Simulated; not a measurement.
**MgSe, response to strain**

Start from MgSe in the rock salt structure (space group Fm-3m, No. 225; a = 5.4498 Å). Axes: x, y, z lie along the cube axes.

Strains are applied to the cell and any free atomic positions relax; under biaxial strain the out-of-plane vector relaxes too.

The values are results of Kohn–Sham DFT with the PBEsol functional, run with PAW and 420 eV plane waves, no spin-orbit coupling, not measurements.

```json
[
 {"case": "base", "smallest direct gap": "2.50 eV", "band gap": "1.78 eV", "shortest interatomic distance": "2.725 Å", "space group": "Fm-3m (No. 225)"},
 {"case": "biaxial strain +1.79 %, plane normal [110], relaxed out of plane", "smallest direct gap": "2.21 eV", "band gap": "1.61 eV", "shortest interatomic distance": "2.736 Å", "space group": "Immm (No. 71)"},
 {"case": "isotropic strain +5.73 %", "smallest direct gap": "1.53 eV", "band gap": "1.51 eV", "shortest interatomic distance": "2.881 Å", "space group": "Fm-3m (No. 225)"},
 {"case": "uniaxial strain ε_yy = −5.68 %", "smallest direct gap": "2.81 eV", "band gap": "1.61 eV", "shortest interatomic distance": "2.570 Å", "space group": "I4/mmm (No. 139)"},
 {"case": "uniaxial strain ε_yy = +5.74 %", "smallest direct gap": "?", "band gap": "?", "shortest interatomic distance": "2.725 Å", "space group": "I4/mmm (No. 139)"},
 {"case": "uniaxial strain ε_zz = +1.47 %", "smallest direct gap": "2.36 eV", "band gap": "1.69 eV", "shortest interatomic distance": "2.725 Å", "space group": "I4/mmm (No. 139)"}
]
```

Question: Complete the table.

Answer: 
- uniaxial strain ε_yy = +5.74 %, smallest direct gap: 2.00 eV
- uniaxial strain ε_yy = +5.74 %, band gap: 1.48 eV

A biaxial case was relaxed in a doubled cell and then solved in the primitive one. Semilocal Kohn–Sham gaps tend to fall short of experiment. No phonon test of stability was made.
